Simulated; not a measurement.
Surface energy of the (311) surface of fcc La in its 1x1 cell, outermost plane spacing 1.59 Å in the ideal cut, worked from total energies, which count from the potentials' own zero.

Calculation: RPBE, at the PBE geometry (plane waves to 420 eV, PAW).

Model: 7-atom slab, 9.6 Å thick at the start (thin: gaps and levels are the slab's own), 11x6x1 mesh, Fermi-Dirac 0.1 eV, dipole correction, single point; on the structure that PBE left under its start's symmetry; no spin, no spin-orbit, no U.

| quantity | value |
|---|---|
| slab, La7 | -43816.0631 eV |
| bulk cell, La, on the slab's in-plane mesh | -6259.7419 eV |
| area of one face | 23.161 Å² |

Q: What surface energy follows, as the mean over the slab's two faces?

A: the slab holds N = 7 bulk cells, so E(slab) − N·E(bulk) = 2.130 eV. Divided by 2A = 46.32 Å² this is 46.0 meV/Å², and with 1 eV/Å² = 16.02 J/m², γ = 0.74 J/m².
